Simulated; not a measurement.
For quartz-high SiO₂ (high-temperature phase), PBE (PAW) gives:

```
Quantity                               Value
------------------------------  ------------
equilibrium lattice constant a       5.105 Å
c axis length                        5.586 Å
cohesive energy                 6.37 eV/atom
```

Problem. What does PBE0 (plane waves, PAW) give for the same quantities?

Solution. 
- lattice constant a: 5.063 Å (falls by 0.8 %)
- lattice parameter c: 5.541 Å (decreases by 0.8 %)
- cohesive energy: 6.26 eV/atom (decreases by 0.11 eV/atom)

Changes are worked out from the printed values.

Unless a cell is named, each level is at its own relaxed cell (PBE 14.01, PBE0 13.67 Å³/atom).

Caveats: symmetry holds this phase in the static calculation, where it need not be a minimum (PBE, PBE0). The program's density-functional and Hartree–Fock values are scalar-relativistic unless marked +SOC, with PAW data made under PBE.
